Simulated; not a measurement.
Take InAs in the zinc blende structure (space group F-43m, No. 216) as the base.

```
CELL_PARAMETERS angstrom
      0.00000     3.05455     3.05455
      3.05455     0.00000     3.05455
      3.05455     3.05455     0.00000
ATOMIC_POSITIONS crystal
  As 0.75000 0.75000 0.75000
  In 0.00000 0.00000 0.00000
```

The other end (x = 1) is GaAs in the zinc blende structure (space group F-43m, No. 216): 22.75 Å³/atom, gap 0.96 eV.

Level of theory: r2SCAN/PAW, spin-orbit coupling left out.

Before the change:

- Band gap = 0.08 eV
- Shortest interatomic distance = 2.645 Å

Now apply this change: Ga replaces 50.0 % of the In, ordered in a cell of 8 atoms (starting symmetry Cm) and fully relaxed.

Tabulated Pauling electronegativity and covalent radius: In 1.78, 1.42 Å; Ga 1.81, 1.22 Å.

Starting cell:

```yaml
crystal:
  lattice:
    - [0.00000, -2.94810, -2.94810]
    - [-2.94810, -2.94810, 5.89621]
    - [-5.89621, 2.94810, -2.94810]
  atoms:
    - { symbol: As, position: [0.31250, 0.62500, 0.43750] }
    - { symbol: As, position: [0.81250, 0.62500, 0.93750] }
    - { symbol: As, position: [0.06250, 0.12500, 0.68750] }
    - { symbol: As, position: [0.56250, 0.12500, 0.18750] }
    - { symbol: In, position: [0.00000, 0.00000, 0.00000] }
    - { symbol: Ga, position: [0.50000, 0.00000, 0.50000] }
    - { symbol: Ga, position: [0.75000, 0.50000, 0.25000] }
    - { symbol: In, position: [0.25000, 0.50000, 0.75000] }
```

Q: Predict the new band gap, shortest interatomic distance and mixing energy.

A: The band gap increases by 0.265 eV to 0.35 eV; the shortest interatomic distance drops by 0.196 Å, from 2.645 Å to 2.449 Å; the mixing energy is +0.02 eV/atom (to 0.01 eV only: unlike meshes or grids).

These are small ordered cells, not random alloys; other orderings at the same x differ. Whether these cells are dynamically stable was not tested. The zero or small gap of InAs can change with the level of theory.
